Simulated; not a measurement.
Several settings converged on the (001) slab of SrTe (cut from a parent of space group no. 225; 8 atoms in the cell)

```
SrTe
1.0
    4.72346     0.00000     0.00000
   -4.72346     4.72346     0.00000
    0.00000     0.00000    24.01989
Sr Te
4 4
Direct
  0.00000   0.00000   0.43048
  0.00000   0.50000   0.29142
  0.00000   0.00000   0.70857
  0.00000   0.50000   0.56952
  0.00000   0.50000   0.43048
  0.00000   0.00000   0.29142
  0.00000   0.50000   0.70857
  0.00000   0.00000   0.56952
```

Base method: PBE (plane waves, PAW).

Base settings: basis.ecutwfc = 420 eV; kpoints.mp_grid.grid = 5 5 1; hamiltonian.xc = pbe; hamiltonian.pseudopotentials = {kind: paw} (the program's default PAW files); scf.occupations.method = fermi_dirac; scf.occupations.width = 0.05 eV.

The count of work is k-points × plane waves × bands × iterations; it is no time. Core times come from one kind of shared machine, to one figure; runs under 30 s give none.

**The vacuum**

The mesh stays at the base's, so the ladder's end is converged at best in this setting alone.

Only quantities that move along the ladder and can be compared are tabulated.

| vacuum between outermost atoms (Å) | free energy less the last step's (meV/atom) | largest difference of a force vector from the last step's (eV/Å) | gap on the mesh (eV) | count of work / last |
|---|---|---|---|---|
| 3.0 | -47.37 | 1.320 | 1.612 | 0.32 |
| 4.0 | -60.37 | 0.478 | 1.819 | 0.35 |
| 5.0 | -16.76 | 0.170 | 1.874 | 0.38 |
| 6.0 | -3.84 | 0.039 | 1.889 | 0.46 |
| 7.0 | -0.85 | 0.008 | 1.893 | 0.43 |
| 8.0 | -0.16 | 0.002 | 1.894 | 0.38 |
| 10.0 | 0.01 | 0.000 | 1.895 | 0.43 |
| 12.0 | 0.00 | 0.000 | 1.895 | 0.55 |
| 14.0 | 0.00 | 0.000 | 1.895 | 0.60 |
| 17.0 | 0.00 | 0.000 | 1.895 | 0.68 |
| 20.0 | 0.00 | 0.000 | 1.895 | 0.75 |
| 25.0 | 0.00 | 0.000 | 1.895 | 0.88 |
| 30.0 | 0.00 | 0.000 | 1.895 | 1.0 |

Smallest vacuum between outermost atoms (Å) that holds the forces within 0.01 eV/Å of the last step, with all finer ones: 7.0, at 0.43 of the last step's count of work; the step before is off by 0.039 eV/Å.

Smallest vacuum between outermost atoms (Å) that holds the gap on the mesh within 0.05 eV of the last step, with all finer ones: 5.0, at 0.38 of the last step's count of work; the step before is off by 0.075 eV.

Smallest vacuum between outermost atoms (Å) that holds the free energy within 1 meV/atom of the last step, with all finer ones: 7.0, at 0.43 of the last step's count of work; the step before is off by 3.8 meV/atom.

**The plane-wave cutoff**

The mesh stays at the base's, so the ladder's end is converged at best in this setting alone.

Only quantities that move along the ladder and can be compared are tabulated.

```tsv
basis.ecutwfc	free energy less the last step's (meV/atom)	largest difference of a force vector from the last step's (eV/Å)	gap on the mesh (eV)	count of work / last
210 eV	2587.23	0.016	1.948	0.14
250 eV	446.61	0.007	1.901	0.16
295 eV	44.61	0.003	1.895	0.21
355 eV	1.50	0.000	1.894	0.28
420 eV	0.49	0.000	1.895	0.35
505 eV	0.10	0.000	1.895	0.47
630 eV	0.03	0.000	1.895	0.65
840 eV	0.00	0.000	1.895	1.0
```

Coarsest basis.ecutwfc that holds the gap on the mesh within 0.02 eV of the last step, with all finer ones: 250 eV, at 0.16 of the last step's count of work; the step before is off by 0.054 eV.

Coarsest basis.ecutwfc that holds the free energy within 2 meV/atom of the last step, with all finer ones: 355 eV, at 0.28 of the last step's count of work; the step before is off by 45 meV/atom.

Coarsest basis.ecutwfc that holds the forces within 0.005 eV/Å of the last step, with all finer ones: 295 eV, at 0.21 of the last step's count of work; the step before is off by 0.007 eV/Å.

**The depth of the relaxed slab**

On a (001) slab of SrTe (cut from a parent of space group no. 225; 4 atoms in the cell), and deeper slabs.

In this ladder: relax = atoms; relax.f_tol = 0.02 eV/Å.

The mesh stays at the base's, so the ladder's end is converged at best in this setting alone.

Only quantities that move along the ladder and can be compared are tabulated.

```tsv
atoms	gap on the mesh (eV)	relaxation steps	core time / last (rough)
4	2.108	4	–
12	1.829	4	0.3
16	1.802	4	0.6
20	1.787	4	1
```

Smallest size that holds the gap on the mesh within 0.05 eV of the last step, with all finer ones: 12, at about 0.3 of the last step's time; the step before is off by 0.32 eV.

On the base run: the starting cell has typed, rounded lattice constants, without a prior relaxation at this level. The slab is cut from that crystal, and its faces are unrelaxed. Its lattice was rescaled by up to half a per cent. Spin-orbit coupling is off. Spin polarisation is off, though cut faces can carry moments; a gap of a slab can lie between surface states.

Keys are those of the program.
